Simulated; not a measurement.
Start of a relaxation of a one-dimensional La body, 2 atoms a period:

```yaml
crystal:
  lattice:
    - [13.50000, 0.00000, 0.00000]
    - [0.00000, 11.00000, 0.00000]
    - [0.00000, 0.00000, 5.34316]
  atoms:
    - { symbol: La, position: [0.41697, 0.50000, 0.00000] }
    - { symbol: La, position: [0.58303, 0.50000, 0.50000] }
```

These are PBE (plane waves to 420 eV, PAW) values and carry that method's errors. Mesh 1×1×58. No spin polarisation. One-dimensional cell, images about 11 Å apart. A hypothetical model. The zigzag keeps its symmetry (Pmma) on relaxing, so a pairing of atoms along the axis isn't tested. Fermi–Dirac width 0.02 eV. Atoms and the period are free.

Question: What does it relax into, and how much energy is released?

Answer: The free energy falls by 1.266 eV a period.

```yaml
crystal:
  lattice:
    - [13.50000, 0.00000, 0.00000]
    - [0.00000, 11.00000, 0.00000]
    - [0.00000, 0.00000, 4.29003]
  atoms:
    - { symbol: La, position: [0.43522, 0.50000, 0.00000] }
    - { symbol: La, position: [0.56478, 0.50000, 0.50000] }
```
